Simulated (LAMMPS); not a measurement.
Symmetric tilt boundaries about [11-2] in Cu (fcc) at 0 K, each the lowest of many starting structures.

Computed with classical force field (static), pair style eam, the elements' _smf7.eam files (smf7) (LAMMPS).

```tsv
rotation (°)	energy	Σ	excess volume	plane
63	0.864 J/m²	11	0.27 Å	(714)
102	0.701 J/m²	5	0.26 Å	(5-12)
123	0.766 J/m²	35	0.25 Å	(13 -5 4)
```
